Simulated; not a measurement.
Starting geometry of a relaxation of a model of amorphous Si30N42Ca3, as a machine-learned potential (CHGNet) left it. It is a model cell: composition and starting density were chosen by hand, and all elements were melted together.

```
CaN14Si10
1.0
    9.50114     0.00000     0.00000
    0.00000     9.50114     0.00000
    0.00000     0.00000     9.50114
Si N Ca
30 42 3
Cartesian
  3.78675   2.15653   3.55529
  4.87890   1.12347   6.85422
  9.40347   5.48274   7.79429
  2.62086   0.44170   5.05910
  5.64679   9.30543   4.24401
  6.97138   1.39130   8.88424
  2.00767   7.96805   0.33423
  4.95919   8.82070   9.28548
  1.29781   5.12201   0.88391
  7.63670   0.67123   6.18998
  0.91000   3.00223   3.03756
  2.32577   0.51532   8.32032
  0.08499   0.67381   1.11661
  7.03188   9.12745   1.76772
  6.01802   4.14444   3.27647
  4.50894   4.01373   5.84285
  1.88491   7.67869   6.45051
  8.61798   2.94668   6.66626
  2.05362   3.61552   7.72809
  6.43211   6.55900   2.96423
  2.53460   2.41926   0.79134
  4.22616   6.70745   5.01362
  4.61243   6.33643   7.62178
  9.23364   7.94131   7.48587
  7.87328   1.74436   3.49628
  8.88932   7.13674   0.99365
  1.57073   3.41104   5.35399
  4.80500   3.36031   8.49418
  5.50779   1.86067   1.47525
  3.64316   6.05356   2.27539
  3.50799   7.23438   6.54389
  3.09186   6.25650   3.81689
  5.51634   7.58058   4.09795
  8.25370   8.64024   6.38824
  5.51839   7.36156   8.64228
  5.18151   2.83449   6.88800
  3.17753   2.68709   8.73309
  2.83932   4.13943   6.25741
  3.26164   9.01845   9.42879
  4.66089   3.50488   4.20279
  2.56475   6.42133   0.97391
  6.05636   2.76583   0.08103
  7.14834   5.29303   3.81302
  8.15196   4.52179   7.18505
  5.19102   5.58638   5.99949
  7.94915   0.51363   0.57199
  7.15793   0.14985   3.39647
  5.97006   0.38331   5.78962
  0.63067   4.15895   4.19931
  6.60352   2.63899   2.64472
  4.53704   4.98223   8.60009
  1.33505   1.33025   0.11839
  1.33057   8.49787   8.03906
  8.17491   2.02027   5.15835
  1.17679   4.74731   8.70100
  7.95514   1.67457   7.58280
  2.15455   2.08980   4.25721
  0.52673   6.56227   6.55097
  3.14772   0.78091   6.74051
  0.84165   2.79087   6.78198
  9.37385   1.70942   2.54763
  5.55059   0.57922   8.31270
  5.25201   5.45960   2.10836
  8.68058   6.86231   8.75318
  4.07610   0.52874   4.04417
  9.44418   5.71718   1.64718
  5.46950   0.06706   1.33171
  0.57484   8.45106   1.26490
  7.32557   7.43773   1.72964
  3.87101   2.20479   1.84940
  1.60584   8.62581   5.07910
  1.75781   3.66313   1.67161
  7.35753   6.41671   5.86652
  0.67851   6.46902   3.90570
  6.67044   5.42675   0.01013
```

Level of theory: PBE, scalar-relativistic without spin-orbit coupling (plane waves to 420 eV, PAW). Sampling: the zone centre alone; Fermi-Dirac width 0.02 eV; no spin polarisation. The cell may change its shape at fixed volume.

Bonds are counted up to Si-Si 2.60 Å, Si-N 2.16 Å, Si-Ca 3.16 Å, N-N 1.70 Å, N-Ca 2.96 Å, Ca-Ca 3.87 Å. Two cations that share two anions don't count as bonded, nor two that share one unless they lie closer than Si-Si 2.38 Å, Si-Ca 3.07 Å, Ca-Ca 3.77 Å.

### Question
What does the relaxation do?

### Answer
The energy falls by 7 meV/atom in 11 steps, and the largest force component goes from 0.82 to 0.019 eV/Å. The run converged. Stress components of up to 5.5 GPa stay. Mean coordination at one set of cut-offs (metal atoms count anions alone where O, N, F or Cl are present): Si 3.97 to 4.00, N 3.26 to 3.26, Ca 6.00 to 5.67.

### Question
Which 12 atoms move most, and how (Å, apart from the cell's own change and a common shift)?

### Answer

```tsv
atom	dx	dy	dz
N35	-0.14	-0.03	0.13
Si12	0.04	0.15	-0.01
N39	-0.02	0.12	0.04
N37	-0.02	-0.12	-0.04
Ca74	0.11	0.04	-0.02
Ca73	0.02	-0.12	-0.03
N51	-0.08	-0.09	0.00
N72	0.09	0.06	0.05
Si7	-0.03	0.09	0.01
N61	-0.04	0.08	-0.04
N52	-0.03	0.07	0.04
Ca75	-0.08	0.02	0.03
```
